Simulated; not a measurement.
The slab is Si(100) 2x1 dimer surface, one row of 4 dimers, 5 layers, bottom layer H-capped and fixed, every top atom capped by H; cell 7.7 x 15.3 Å; two neighbouring H replaced by SH; about 5 Å thick over the host's atoms, 24 atoms held; the lower dihydride is canted and the layers over it are shifted sideways by a few tenths of an Å, alike in all states. Level of theory: PBE-D3(BJ) (plane waves to 420 eV, PAW). k mesh 2 x 1 x 1. The slab states were run without spin polarisation. No spin-orbit coupling. A thicker slab, a larger cell or a denser mesh can move such energies by a tenth of an eV or more. Each barrier is the saddle point's height over the relaxed start (climbing-image NEB, finished by a saddle search where needed); no vibrational corrections are included. A partial Hessian shows a single imaginary mode at the top, within the atoms moved. The ends were relaxed from one prepared geometry each.

Step: the surface fragment of SnMe4 exchanges a second ligand with a neighbouring S-H group, starting from the surface left by an earlier step (SnMe4 exchanges a ligand with a surface S-H group and alkane forms), after CH4 has left. The cell repeats every 7.667 Å along x. H(65) comes from S(64) as listed, but Sn ends bonded (2.45 Å) to the periodic image of S(64) on its other side, so the path and its barrier belong to this short cell and not to an isolated pair of S-H groups.

Start:

```
atom     x (Å)  y (Å)   z (Å)
------  ------  -----  ------
Si(32)   1.673  8.324   7.612
S(62)   -2.609  8.744   9.488
S(64)    1.070  8.376   9.682
H(65)   -0.284  8.411   9.442
Sn(a0)  -3.308  7.512  11.525
C(a5)   -4.325  9.038  12.666
H(a6)   -4.729  8.606  13.591
H(a7)   -3.620  9.839  12.913
H(a8)   -5.145  9.440  12.061
C(a9)   -1.375  7.040  12.378
H(a10)  -1.509  6.552  13.351
H(a11)  -0.829  6.370  11.704
H(a12)  -0.796  7.961  12.511
C(a13)  -4.506  5.746  11.230
H(a14)  -5.114  5.607  12.133
H(a15)  -5.175  5.882  10.376
H(a16)  -3.865  4.874  11.074
```

End:

```
atom     x (Å)   y (Å)   z (Å)
------  ------  ------  ------
Si(32)   1.673   8.314   7.608
S(62)   -2.800   8.409   9.600
S(64)    0.914   8.392   9.620
H(65)   -1.097   6.973  11.614
Sn(a0)  -4.767   7.831  10.932
C(a5)   -4.745   9.131  12.655
H(a6)   -5.598   8.895  13.303
H(a7)   -3.809   8.978  13.206
H(a8)   -4.811  10.169  12.315
C(a9)   -0.910   6.784  12.676
H(a10)  -1.859   6.755  13.225
H(a11)  -0.398   5.823  12.794
H(a12)  -0.286   7.588  13.083
C(a13)  -4.744   5.737  11.455
H(a14)  -5.451   5.574  12.277
H(a15)  -5.037   5.137  10.589
H(a16)  -3.730   5.466  11.769
```

Question: Give the geometry at the top of the path.

Answer: 
```
atom    x (Å)  y (Å)  z (Å)
------  -----  -----  -----
Si(32)   1.70   8.30   7.79
S(62)   -2.14   8.86   9.07
S(64)    1.40   8.28   9.89
H(65)    0.02   7.47  10.65
Sn(a0)  -2.48   7.61  11.07
C(a5)   -2.71   8.98  12.72
H(a6)   -2.72   8.44  13.68
H(a7)   -1.89   9.71  12.71
H(a8)   -3.67   9.49  12.57
C(a9)   -0.32   6.67  11.69
H(a10)  -1.07   6.25  12.40
H(a11)   0.12   5.78  11.22
H(a12)   0.41   7.16  12.35
C(a13)  -3.65   5.82  11.26
H(a14)  -4.02   5.78  12.29
H(a15)  -4.50   5.89  10.56
H(a16)  -3.04   4.94  11.04
```
It lies 1.68 eV over the start.

Here SnMe4 is tetramethyltin.
